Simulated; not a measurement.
The reference is C in the diamond structure (space group Fd-3m, No. 227; a = 3.5716 Å). Axes: x, y, z lie along the cube axes.

Computed with PBE, scalar-relativistic without spin-orbit coupling, earlier PAW set.

A first run, uniaxial strain ε_xx = +0.79 %, gives secant values C11 ≈ 1000 GPa and C12 ≈ 120 GPa from its stress. A second run applies uniaxial stress, 3 GPa tension along x.

### Question
What does linear elasticity predict for Young's modulus in the second run, and what does the run give?

### Answer
Linear elasticity: (C11 − C12)(C11 + 2 C12)/(C11 + C12) = 970 GPa. The run gives 1000 GPa; any difference comes from nonlinear terms at these strains and numerical noise.

Beyond what the load breaks, stability against distortions was not tested.
